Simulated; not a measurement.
**Y: response to strain**

Start from Y in the hcp (Mg type) structure (space group P6_3/mmc, No. 194; a = 3.652 Å, c = 5.703 Å; relaxed with 0.1 eV smearing). Axes: x lies along a and z along c of the hexagonal cell.

Strains are applied to the cell and any free atomic positions relax.

Calculations: PBE (plane waves to 420 eV, PAW, no spin-orbit coupling).

Notes on the quantities. energy relative to the base: free energy F.

| case | energy relative to the base | shortest interatomic distance |
|---|---|---|
| base | 0 meV/atom | 3.546 Å |
| tensor shear ε_xz = +0.29 % | +0.1 meV/atom | 3.538 Å |
| tensor shear ε_xz = +1.43 % | +2.1 meV/atom | 3.505 Å |
| tensor shear ε_xz = +2.00 % | +4.1 meV/atom | 3.490 Å |
| tensor shear ε_xz = +0.57 % | [?] | [?] |
| tensor shear ε_xz = +0.86 % | +0.8 meV/atom | 3.521 Å |
| tensor shear ε_xz = +1.71 % | +3.0 meV/atom | 3.498 Å |
| tensor shear ε_xz = +1.14 % | +1.3 meV/atom | 3.513 Å |

What belongs in the blanks?


- tensor shear ε_xz = +0.57 %, energy relative to the base: +0.3 meV/atom
- tensor shear ε_xz = +0.57 %, shortest interatomic distance: 3.530 Å

No phonon test of stability was made. The final runs are not spin-polarised.

The program is a code for electronic structure.
